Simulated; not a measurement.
```
Rh
1.0
    2.71466     0.00000     0.00000
   -1.35733     2.35097     0.00000
    0.00000     0.00000    19.89145
Rh
9
Direct
  0.00000   0.00000   0.00042
  0.66667   0.33333   0.11111
  0.33333   0.66667   0.22180
  0.66667   0.33333   0.33375
  0.33333   0.66667   0.44444
  0.00000   0.00000   0.55514
  0.33333   0.66667   0.66709
  0.00000   0.00000   0.77778
  0.66667   0.33333   0.88847
```

All values below come from PBE (plane waves to 420 eV, PAW). Scalar-relativistic, without spin–orbit coupling. Its k-point mesh 27×27×5, Fermi–Dirac width 0.1 eV.

Problem. Which polytype is this, and how does it compare with the cubic form?

Solution. Rh 9R (hch), stacking ACBCBABAC, hexagonality 67 %, space group R-3m (a stacking that need not occur in nature); +27 meV/atom against 3C, layer spacing over a = 0.8142 (ideal 0.8165).
